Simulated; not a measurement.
Periodic model of beta-cristobalite SiO2(111) with single silanols (cell 10.3 x 10.3 Å; k mesh 1x1x1). Geometries come from PBE-D3(BJ) (plane waves to 420 eV, PAW). The slab states were run without spin polarisation. Static barriers from climbing-image NEB or a saddle search; ends from one prepared geometry each; cell and mesh not converged. The saddle order is not shown.

The reaction: the surface fragment of Si2Cl6 exchanges a second ligand with a neighbouring O-H group, starting from the surface left by an earlier step (Si2Cl6 exchanges a ligand with a surface O-H group and HCl forms), after HCl has left.

Task: The k mesh is made denser (doubled along each surface axis, or two more points from three on) for single points on the same geometries. What does that buy, and at what cost?

Result: The barrier goes from 2.29 eV to 2.27 eV and the reaction energy from +1.25 eV to +1.23 eV, for roughly 2.5 times the cost of a single point.

The cristobalite slab is an idealised model of a hydroxylated silica surface, not a relaxed bulk phase.
